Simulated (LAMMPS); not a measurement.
Melts of Cu (fcc) with 25 % of Cu sites Ni cooled to 300 K at several rates.

Model: classical MD, pair style eam, the elements' _u3.eam files (universal-3 set of Foiles, Baskes and Daw) (LAMMPS).

| cooling rate (K/s) | energy above the crystal | state | density | coordination number of Cu by Ni | rough cost |
|---|---|---|---|---|---|
| 1e+12 | 0.020 eV/atom | crystallised | 8.75 g/cm³ (one sample) | 2.99 (counted to 3.10 Å) | 70 core-minutes |
| 1e+13 | 0.060 eV/atom | partly crystallised, still highly disordered | 8.62 g/cm³ (one sample) | 3.05 (counted to 3.18 Å) | 12 core-minutes |
| 1e+14 | 0.083 eV/atom | glass | 8.56 g/cm³ (one sample) | 3.19 (counted to 3.30 Å) | 4 core-minutes |

Costs are rough and include melting and analysis.

Caution (rows 1e+12; 1e+13): the cell keeps the atom count and shape of the starting crystal, which eases freezing.
